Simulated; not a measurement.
Start of a relaxation of rock salt PbSe, (001) cell, strained to PbS (held in plane at the lattice of PbS):

```xyz
4
Lattice="4.2494 0.0000 0.0000 0.0000 4.2494 0.0000 0.0000 0.0000 6.3626" Properties=species:S:1:pos:R:3 pbc="T T T"
Pb     0.0000     0.0000     0.0000
Se     2.1247     2.1247     0.0000
Pb     2.1247     2.1247     3.1813
Se     0.0000     0.0000     3.1813
```

Method: PBE (plane waves to 420 eV, PAW). No spin–orbit coupling. Its k-point mesh 7×7×5, Fermi–Dirac width 0.01 eV.

Held fixed: cell quantities a, b, angles; free forces relaxed under 0.01 eV/Å.

What does it relax into, and how much energy is released?

The energy falls by 0.009 eV, and the end has space group I4/mmm, which the start had and the run cannot lower.

```xyz
4
Lattice="4.2494 0.0000 0.0000 0.0000 4.2494 0.0000 0.0000 0.0000 6.2633" Properties=species:S:1:pos:R:3 pbc="T T T"
Pb     0.0000     0.0000     0.0000
Se     2.1247     2.1247     0.0000
Pb     2.1247     2.1247     3.1317
Se     0.0000     0.0000     3.1317
```
